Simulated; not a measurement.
Structures of equal composition on the (110) surface of bcc Nb: a layer of Mn in place of the second plane; a layer of Mn in place of the third plane. The slabs share one bottom face, and each structure is named by its start. These are constructed structures in small cells; real faces may alloy, dewet or reconstruct in larger ones, and not all known structures of the face are among them. Slabs of about 12 Å with all that they carry, Fermi-Dirac smearing of 0.1 eV. Bottom of the slabs: a bare face, its two planes held. Relaxed from the named starts with such symmetry as they have, on meshes of like density; energies extrapolated to zero smearing; no spin-orbit coupling, no U. Spin-polarised runs, if any, are marked in brackets, and their order is one that fits the cell; the others ran without spin.

The numbers are results of PBE (plane waves to 420 eV, PAW), not measurements.

### Question
Put the candidates in order of energy per 1x1 cell, lowest first, for PBE.

### Answer
a layer of Mn in place of the third plane (0.000 eV [spin, 0.5 μB a cell]), a layer of Mn in place of the second plane (0.089 eV [spin, 0.6 μB a cell])
